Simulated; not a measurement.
**Li2S: energy against volume**

Li2S (antifluorite, Fm-3m, 15.479 Å³/atom and stress up to 0.01 GPa in the relaxed cell, cube axes along x, y and z) under an equal strain ε along all three axes. PBE in a plane-wave DFT program (PAW, default set), 420 eV, 10×10×10 Γ-centred mesh, Fermi-Dirac smearing 0.05 eV; ions are relaxed, or left where forces stay under 0.02 eV/Å, within the symmetry of each cell.

Here V stands for volume and E for E less E0.

```
volume (Å³/atom)  E less E0 (meV/atom)  pressure (GPa)
----------------  --------------------  --------------
14.1270                              ?               ?
14.5685                           7.50            2.77
14.7926                           4.16            2.01
15.0190                           1.82            1.30
15.2477                           0.45            0.63
15.4788                           0.00            0.00
15.7121                           0.43           -0.59
15.9478                           1.72           -1.15
16.1858                           3.81           -1.67
16.4262                           6.68           -2.15
```

Question: Fit E against V with the third-order Birch-Murnaghan form, a cubic in V^(-2/3), and predict the withheld value at V = 14.1270.

Answer: With u = V^(-2/3) - 0.161, the rows have u = 0.006645, 0.004947, 0.003275, 0.001629, 0.000006, -0.001592, -0.003166, -0.004717, -0.006246. Least squares gives E = -0.001 - 1.6·u + 170583·u² - 68785·u³. Residuals (row less fit): 0.000, 0.003, -0.001, 0.001, 0.001, -0.004, 0.004, 0.001, -0.001; standard error 0.003 (degrees of freedom: 5). Its minimum lies at u = 0.000005, so V0 = (0.161005)^(-3/2) = 15.48. There d²E/du² = 341200 and d³E/du³ = -412700, so B0 = (4/9) × 15.48^(-7/3) × 341200 × 0.160218 = 40.7 GPa (the last factor turns the table's units into GPa), and B0' = 4 + (2/3) × 0.161005 × (-412700)/341200 = 3.9. B0' rests on the cubic coefficient alone and has a standard error below 0.1 from these residuals. At the withheld row, u = 0.010120, so E = -0.001 - 1.6 × 0.010120 + 170583 × 0.010120² - 68785 × 0.010120³ = 17.382 meV/atom. The calculation gives 17.38 meV/atom, which the fit meets to the printed digits. The row lies outside the fitted rows, so this is an extrapolation. The scatter of the fitted rows lies at the last printed digit.

Other structures, which can take over under pressure, weren't tried. The same form fitted to the pressure column gives B0' = 3.9; series where the two differ by over 0.4 aren't shown. Rows are the converged runs of the series near zero and its far end, less any whose ions stayed unrelaxed beside relaxed ones; series whose fitted rows scatter by over a few per cent of the range, as at a crossing or softening among them, aren't shown in this form.
